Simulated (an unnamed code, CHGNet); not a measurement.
For MoS2 (R3m, No. 160, 3 atoms in the cell; start mp-1434; the layered 3R polytype), the machine-learned potential CHGNet 0.3.0 (trained on PBE and PBE+U data) gives:

```
Property                          Result
------------------------------  --------
equilibrium lattice constant a   3.194 Å
lattice parameter c             26.367 Å
```

### Question
What does PBEsol (unnamed code, plane waves, PAW) give for the same quantities?

### Answer

- lattice constant a: 3.143 Å (falls by 1.6 %)
- lattice parameter c: 18.853 Å (drops by 28 %)

Changes are worked out from the printed values.

Unless a cell is named, each level is at its own relaxed cell (CHGNet 0.3.0 25.88, PBEsol 17.92 Å³/atom).

The crystal itself was run without spin with PBEsol; a magnetic state was not tried in these runs.

Caveats: the layers drifted apart until they hardly interact, so c is not a meaningful equilibrium spacing (CHGNet 0.3.0); no dispersion correction was added, though dispersion matters for the binding between layers (PBEsol); the cell moved over 20 % in volume from its start (CHGNet 0.3.0); the relaxation could not lower the start's symmetry, so the cell can be a saddle point above a distorted one (CHGNet 0.3.0, PBEsol). The unnamed code's density-functional and Hartree–Fock values are scalar-relativistic unless marked +SOC, with PAW data made under PBE.

A start named mp-… is a Materials Project structure, which need not be a measured phase.
